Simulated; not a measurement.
A 32-atom cell of Ga(P,As) started in the zinc blende structure, site fractions P 0.875, As 0.125, short-range order -0.05 among the nearest mixed sites of the first mixed sublattice (0 is random, a negative value favours unlike neighbours), relaxed from a start without symmetry (P1) to space group Fmm2, one ordered arrangement repeated periodically. The mixed sublattice has 16 sites.

The mixing enthalpy is taken against the end members in the zinc blende type, relaxed in the same cell and mesh.

Levels used, each named beside its values: PBE (plane waves to 420 eV, PAW); PBE with spin-orbit coupling (plane waves to 420 eV, PAW). Geometries and values that name no level are of the first. Values not marked SOC have no spin–orbit coupling; PBE gaps are too small against experiment. Its k-point mesh 3×3×3, Fermi–Dirac width 0.01 eV.

```
cell     energy at zero smearing (eV)
-------  ----------------------------
GaP                        -72632.950
GaAs                      -138237.745
Ga8AsP7                    -80833.457
```

### Question
Work out the mixing enthalpy per mixed site and the interaction parameter Ω of a regular solution.

### Answer
With x = 2/16 of the second end member, ΔH = [-80833.457 − 14/16 × (-72632.950) − 2/16 × (-138237.745)] / 16 = 5.8 meV against the separate end members. Ω = ΔH / x(1 − x) = 53 meV.
